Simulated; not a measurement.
**Pt: response to strain**

The reference is Pt in the fcc (Cu type) structure (space group Fm-3m, No. 225; relaxed with 0.1 eV smearing).

```
CELL_PARAMETERS angstrom
      0.00000     1.94769     1.94769
      1.94769     0.00000     1.94769
      1.94769     1.94769     0.00000
ATOMIC_POSITIONS crystal
  Pt 0.00000 0.00000 0.00000
```

Cartesian axes are those of the cell as printed.

Strains are applied to the cell and any free atomic positions relax.

Level of theory: LDA (PAW, no spin-orbit coupling).

Candidates:
(a) tensor shear ε_xy = +2.00 %
(b) tensor shear ε_xy = +1.71 %
(c) tensor shear ε_xy = +0.86 %
(d) tensor shear ε_xy = +1.43 %

Notes on the quantities. energy relative to the base: free energy F.

Problem. Order them by energy relative to the base, highest first.

Solution. (a) tensor shear ε_xy = +2.00 % (+6.8 meV/atom), (b) tensor shear ε_xy = +1.71 % (+5.0 meV/atom), (d) tensor shear ε_xy = +1.43 % (+3.5 meV/atom), (c) tensor shear ε_xy = +0.86 % (+1.2 meV/atom)

Whether these cells are dynamically stable was not tested. All final runs are without spin polarisation.
